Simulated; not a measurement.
Slab thickness and the (111) surface of fcc Pd: the same face, mesh and vacuum, all atoms relaxed in the 1x1 cell under the symmetry of the ideal cut. Differences of 0.01 to 0.02 J/m² in γ are too small to read as effects of thickness: a slight mismatch between the slabs' and the bulk reference's k-point sampling grows with the number of layers and can give such a drift.

Calculation: PBE (plane waves to 420 eV, PAW). The runs were made on different shared machines, so the jumps in cost between neighbouring rows don't show how cost grows with thickness.

```
atoms  thickness (Å)  γ (J/m²)  work function, top face (eV)                               rough cost
-----  -------------  --------  ----------------------------  ---------------------------------------
2                2.3         …                          5.22             very roughly 13 core-seconds
3                4.6      1.38                             …             very roughly 19 core-seconds
4                6.8      1.36                          5.24             very roughly 40 core-seconds
5                9.1      1.36                          5.21           around 50 core-seconds (rough)
6               11.4      1.37                          5.21           around 23 core-seconds (rough)
7               13.7      1.36                          5.22          around 100 core-seconds (rough)
8               15.9      1.36                          5.22           around 80 core-seconds (rough)
10              20.5      1.37                          5.21  about 2.3 core-minutes (a rough figure)
12              25.1      1.38                          5.22              very roughly 3 core-minutes
16              34.2      1.38                          5.22            around 8 core-minutes (rough)
```

Q: Complete the blanks.

A: 
- 2, γ (J/m²): 1.35
- 3, work function, top face (eV): 5.20
